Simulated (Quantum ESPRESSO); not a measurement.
Effort and miss along a sweep of conv_thr: ScPt₃ (P1, 4 atoms in the cell)

```
ScPt3
1.0
    3.95400     0.00000     0.00000
    0.00000     3.95400     0.00000
    0.00000     0.00000     3.95400
Sc Pt
1 3
Cartesian
  0.01911   0.01612  -0.00683
 -0.03661   1.91970   1.99356
  1.92843  -0.08401   1.95237
  2.04308   2.10219   0.01490
```

Computed with PBEsol, GBRV 1.5 ultrasoft (PBESOL) pseudopotentials (plane waves; Quantum ESPRESSO).

Base settings: ecutwfc = 50 Ry; ecutrho = 400 Ry; occupations = smearing; smearing = marzari-vanderbilt; degauss = 0.019992 Ry; potentials = {Sc: sc_pbesol_v1.uspp.F.UPF, Pt: pt_pbesol_v1.4.uspp.F.UPF}; K_POINTS = automatic 6 6 6 0 0 0; conv_thr = 1e-10 Ry; mixing_beta = 0.4.

Misses are taken against the tightest run, 7.3e-14 Ry, which need not be fully converged itself. The energy is the free energy per atom.

The count of work is k-points × plane waves × bands × iterations; it is no time, and leaves out set-up, grids and terms that scale otherwise. 

The starting cell comes from a database of published, mostly measured structures (it also holds non-ambient and calculated ones), without a prior relaxation at this level. Its atoms were displaced at random from the sites of space group no. 221. Spin polarisation is off. In the base run, forces exceed 1 eV/Å.

The runs (conv_thr): 0.0073 Ry | 0.00073 Ry | 7.3e-05 Ry | 7.3e-06 Ry | 7.3e-07 Ry | 7.3e-08 Ry | 7.3e-10 Ry | 1e-10 Ry | 7.3e-12 Ry | 7.3e-14 Ry.

### Question
Which is the coarsest setting among those run that, with all tighter ones, holds the energy within 2 meV/atom of the reference, and what does it save?

### Answer
0.00073 Ry, off by 0.30 meV/atom; its saving against the reference is no more than about a factor of 2 in the count of work.

```tsv
conv_thr	energy less reference (meV/atom)	pressure less reference (GPa)	count of work / reference
0.0073 Ry	4.13	-7.75	0.44
0.00073 Ry	0.30	1.15	0.50
7.3e-05 Ry	0.04	0.60	0.56
7.3e-06 Ry	0.00	-0.07	0.61
7.3e-07 Ry	0.00	-0.12	0.67
7.3e-08 Ry	0.00	0.03	0.72
7.3e-10 Ry	0.00	0.00	0.83
1e-10 Ry	0.00	0.00	0.83
7.3e-12 Ry	0.00	0.00	0.89
7.3e-14 Ry	0.00	0.00	1.0
```
